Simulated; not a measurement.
# How the elastic constant C66 of AlB2-type AlB₂ moves with the method

No measured value is used here.

```tsv
level (code)	value (GPa)	cell (Å³/atom)
LDA	243	8.25
PBE	(withheld)	8.59
PBE-D3(BJ)	242	8.32
r²SCAN	244	8.46
```

Q: Some entries are withheld; supply them.

A: 
- PBE, value (GPa): 227

PBE-D3(BJ): the dispersion coefficients are held fixed in the derivatives. Each level is taken at its own relaxed cell. Cutoffs differ between the levels. The program's density-functional and Hartree–Fock values are scalar-relativistic unless marked +SOC, with PAW data made under PBE.
